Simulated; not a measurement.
Unnamed-code run on AgH6CSN3 (C2/c, 48 atoms in the cell): self-consistent single point.

Computed with r2SCAN, default PAW files made with PBE (plane waves; the unnamed code).

```
CELL_PARAMETERS angstrom
      6.31246    -3.53753     0.00000
      6.31246     3.53753     0.00000
     -1.87260     0.00000    11.90919
ATOMIC_POSITIONS crystal
  Ag 0.04709 0.07315 0.14990
  Ag 0.92685 0.95291 0.35010
  Ag 0.95291 0.92685 0.85010
  Ag 0.07315 0.04709 0.64990
  S  0.75957 0.97575 0.10715
  S  0.02425 0.24043 0.39285
  S  0.24043 0.02425 0.89285
  S  0.97575 0.75957 0.60715
  N  0.38937 0.38577 0.10139
  N  0.61423 0.61063 0.39861
  N  0.61063 0.61423 0.89861
  N  0.38577 0.38937 0.60139
  N  0.93674 0.41094 0.11205
  N  0.58906 0.06326 0.38795
  N  0.06326 0.58906 0.88795
  N  0.41094 0.93674 0.61205
  N  0.39214 0.81074 0.16630
  N  0.18926 0.60786 0.33370
  N  0.60786 0.18926 0.83370
  N  0.81074 0.39214 0.66630
  C  0.54384 0.21804 0.10457
  C  0.78196 0.45616 0.39543
  C  0.45616 0.78196 0.89543
  C  0.21804 0.54384 0.60457
  H  0.87200 0.50200 0.16900
  H  0.49800 0.12800 0.33100
  H  0.12800 0.49800 0.83100
  H  0.50200 0.87200 0.66900
  H  0.04700 0.40900 0.10100
  H  0.59100 0.95300 0.39900
  H  0.95300 0.59100 0.89900
  H  0.40900 0.04700 0.60100
  H  0.83900 0.46100 0.05500
  H  0.53900 0.16100 0.44500
  H  0.16100 0.53900 0.94500
  H  0.46100 0.83900 0.55500
  H  0.48000 0.83600 0.14000
  H  0.16400 0.52000 0.36000
  H  0.52000 0.16400 0.86000
  H  0.83600 0.48000 0.64000
  H  0.44100 0.77900 0.23100
  H  0.22100 0.55900 0.26900
  H  0.55900 0.22100 0.76900
  H  0.77900 0.44100 0.73100
  H  0.40500 0.69500 0.12500
  H  0.30500 0.59500 0.37500
  H  0.59500 0.30500 0.87500
  H  0.69500 0.40500 0.62500
```

Reference input (self-consistent single point, DFT, r2SCAN, plane waves, default PAW files made with PBE): basis.ecutwfc = 500 eV; kpoints.mp_grid.grid = 3 3 2; hamiltonian.xc = r2scan; hamiltonian.pseudopotentials = {kind: paw} (the program's default PAW files); scf.occupations.method = fermi_dirac; scf.occupations.width = 0.1 eV. This run's input differs from it in these lines:

Unnamed-code input:
```diff
@@ -55,3 +55,3 @@
 basis:
-  ecutwfc: 500.0
+  ecutwfc: 400.0
 kpoints:
```

The program printed (abridged):

```
SCF iter   1: F=—  HF=-40035.619789 eV  |F-HF|=—  |Δ(HF+E_count)|=         —  Δρ=8.67e-3  dr2=4.60e-1  dr2_τ=6.55e0  ethr=1.77e-3  ⟨swp⟩=5.9  Hψ=5299  notcnv=0  defer=158
all-band conjugate gradients solve this SCF's bands
preconditioner: auto → Resta (q_TF=auto, 2.318 Å⁻¹)
SCF iter   2: F=—  HF=-40033.949800 eV  |F-HF|=—  |Δ(HF+E_count)|=    1.67e0  Δρ=4.53e-3  dr2=5.45e-2  dr2_τ=1.67e-2  ethr=2.30e-4  ⟨swp⟩=2.0  Hψ=2110  notcnv=0  defer=314
   [... lines left out ...]
SCF iter   7: F=—  HF=-40033.911303 eV  |F-HF|=—  |Δ(HF+E_count)|=   3.59e-4  Δρ=1.66e-5  dr2=2.06e-6  dr2_τ=1.43e-7  ethr=1.55e-8  ⟨swp⟩=2.0  Hψ=1618  notcnv=0  defer=314
SCF iter   8: F=—  HF=-40033.911304 eV  |F-HF|=—  |Δ(HF+E_count)|=   8.92e-7  Δρ=5.52e-6  dr2=1.69e-7  dr2_τ=2.64e-8  ethr=1.03e-9  ⟨swp⟩=2.0  Hψ=1506  notcnv=0  defer=314
SCF iter   9: F=-40033.911304 eV  HF=-40033.911304 eV  |F-HF|=3.62e-9  |Δ(HF+E_count)|=   5.58e-8  Δρ=1.29e-6  dr2=9.62e-9  dr2_τ=1.27e-9  ethr=5.00e-11  ⟨swp⟩=13.5  Hψ=6965  notcnv=0
SCF 1 converged in 9 iterations: F = -40033.911304 eV  dr2 = 9.62e-9
Free energy (F): -40033.911304 eV
Internal energy: -40033.911304 eV  (E = F + TS)
E sigma→0 (E₀):  -40033.911304 eV
Entropy (-TS):   -0.000000 eV (-0.000 meV/atom)
Fermi energy:    4.477585 eV
--- Forces (eV/Å), atoms counted from 1 ---
  atom   1  Ag    -0.27601654    -0.00296876     0.01904624
  atom   2  Ag     0.27601654    -0.00296876    -0.01904624
  atom   3  Ag     0.27601654     0.00296876    -0.01904624
  atom   4  Ag    -0.27601654     0.00296876     0.01904624
  atom   5  S     -0.20606547    -0.60138196    -0.00899306
   [... 39 lines left out ...]
  atom  45  H     -6.38663605    -4.29096256    -4.77519329
  atom  46  H      6.38663605    -4.29096256     4.77519329
  atom  47  H      6.38663605     4.29096256     4.77519329
  atom  48  H     -6.38663605     4.29096256    -4.77519329
--- Stress (GPa, compression-positive) ---
       28.201239      -0.000000      -0.821793
       -0.000000      23.588826       0.000000
       -0.821781       0.000000      31.743114
  P = ⅓ Tr σ = 27.8444 GPa (278.444 kbar)
  The stress holds the Pulay correction. Without it, at fixed plane waves, as pw.x and ABINIT print it: P = 27.1795 GPa
```

The run converged in 9 iterations. Against the reference run the free energy goes up by 6.4 meV/atom, the pressure moves little (27.79 to 27.84 GPa), the largest force goes from 16.218 to 16.25 eV/Å and the gap on the mesh stays at 3.588 eV.

The starting cell comes from a database of published, mostly measured structures (it also holds non-ambient and calculated ones), without a prior relaxation at this level. Its lattice was rescaled by a random factor within 2.5 % of one. Its N–H bonds are too short, as is usual for hydrogen positions from X-ray diffraction. This gives the forces of up to 16 eV/Å and much of the high pressure, which therefore say little about the relaxed crystal. The unnamed code's pressure includes its estimate of the finite-basis (Pulay) stress. Without the estimate this run gives 27.18 GPa. The cutoff lies below the one recommended for these files.

Cost on one core of a shared machine: roughly 50 s.
